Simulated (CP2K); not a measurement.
## How a calculation on a (001) slab of SnSe (cut from a parent of space group no. 62; 16 atoms in the cell) responds to its settings

```
CELL_PARAMETERS angstrom
      4.10975     0.00000     0.00000
      0.00000    11.61780     0.00000
      0.00000     0.00000    20.21200
ATOMIC_POSITIONS crystal
  Sn 0.75000 0.61879 0.29685
  Sn 0.25000 0.38121 0.35428
  Sn 0.25000 0.88121 0.41315
  Sn 0.75000 0.11879 0.47057
  Sn 0.75000 0.61879 0.52943
  Sn 0.25000 0.38121 0.58686
  Sn 0.25000 0.88121 0.64572
  Sn 0.75000 0.11879 0.70315
  Se 0.25000 0.14855 0.32770
  Se 0.75000 0.85145 0.32343
  Se 0.75000 0.35145 0.44399
  Se 0.25000 0.64855 0.43972
  Se 0.25000 0.14855 0.56028
  Se 0.75000 0.85145 0.55601
  Se 0.75000 0.35145 0.67657
  Se 0.25000 0.64855 0.67230
```

Base run A: PBE, GPW, DZVP-MOLOPT-SR-GTH basis, GTH-PBE potentials (GTH_POTENTIALS) (CP2K 2026.2), self-consistent single point.

Its settings: CUTOFF = 400 Ry; REL_CUTOFF = 50 Ry; SMEAR/METHOD = GAUSSIAN; SIGMA = 0.2 eV; KPOINTS/SCHEME = MONKHORST-PACK 3 1 1; XC_FUNCTIONAL = PBE; Sn/BASIS_SET = DZVP-MOLOPT-SR-GTH-q4; Sn/POTENTIAL = GTH-PBE-q4; Se/BASIS_SET = DZVP-MOLOPT-SR-GTH-q6; Se/POTENTIAL = GTH-PBE-q6; METHOD = GPW; EPS_DEFAULT = 1e-11; NGRIDS = 4; SCF_GUESS = ATOMIC; EPS_SCF = 1e-06; MAX_SCF = 100; ADDED_MOS = 14; MIXING/METHOD = BROYDEN_MIXING; MIXING/ALPHA = 0.3; MIXING/NBUFFER = 10.

The starting cell comes from a database of computed structures (which also holds hypothetical and non-ambient phases and stackings), without a prior relaxation at this level. The slab is cut from that crystal, and its faces are unrelaxed. Its lattice was rescaled in the plane by a random factor within 2.5 % of one. Spin polarisation is off, though cut faces can carry moments. Values carry the incompleteness of an atom-centred basis.

Absolute energies have different zeros for different potentials, functionals, Hubbard and dispersion terms and are not compared across them.

Runs:
- B: XC_FUNCTIONAL: PBE → PADE; Sn/POTENTIAL: GTH-PBE-q4 → GTH-PADE-q4; Se/POTENTIAL: GTH-PBE-q6 → GTH-PADE-q6 [LDA (Pade form)]
- C: XC_FUNCTIONAL: PBE → PBE:PBESOL [PBEsol]
- D: XC_FUNCTIONAL: PBE → GGA_X_RPBE + GGA_C_PBE [RPBE]
- E: XC_FUNCTIONAL: PBE → PBE:REVPBE [revPBE]
- F: XC_FUNCTIONAL: PBE → GGA_X_WC + GGA_C_PBE [Wu-Cohen GGA]
- G: XC_FUNCTIONAL: PBE → GGA_X_PW91 + GGA_C_PW91 [PW91]

| run | largest force (eV/Å) |
|---|---|
| A | 0.968 |
| B | 1.101 |
| C | 1.019 |
| D | 0.940 |
| E | 0.947 |
| F | 1.016 |
| G | 0.964 |

Run F against A: The largest force goes from 0.968 to 1.016 eV/Å.

Run C against A: The largest force goes from 0.968 to 1.019 eV/Å.
